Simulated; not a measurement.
Start from BAs in the zinc blende structure (space group F-43m, No. 216; a = 4.7679 Å).

Now apply this change: cell and atoms relaxed at a pressure of 4.5 GPa.

Levels (PAW): PBEsol (420 eV, spin-orbit coupling left out); PBEsol+SOC (420 eV, noncollinear with spin-orbit coupling).

The geometry is relaxed with PBEsol.

| Item | Value |
|---|---|
| PBEsol lowest conduction level above the VBM at special points | X 1.29 eV; K 1.93 eV; U 1.93 eV; L 2.86 eV |
| PBEsol electron mass | 1.1 mₑ along k, 0.21 mₑ across (off the special points) |

Question: Predict the hole mass, lowest conduction level above the VBM at special points and electron mass from PBEsol+SOC.

Answer: The hole mass (degenerate bands, along [100]) amounts to 0.22, 0.23 mₑ (at Γ); the lowest conduction level above the VBM at special points goes from X 1.29 eV; K 1.93 eV; U 1.93 eV; L 2.86 eV to X 1.22 eV; K 1.86 eV; U 1.86 eV; L 2.80 eV; the electron mass stays 1.1 mₑ along k, 0.21 mₑ across (off the special points). The threefold valence maximum splits by Δso ≈ 0.21 eV.

Single points use the geometry relaxed with PBEsol. Differences between runs with and without spin-orbit coupling are approximate. The levels and masses belong to the bands next to the band gap. Load acts through the strain it causes; cell and atoms are relaxed under it. Effective masses come from finite differences of ±0.01 Å⁻¹. Along k means along the line from Γ to the band edge. No phonon test of stability was made.
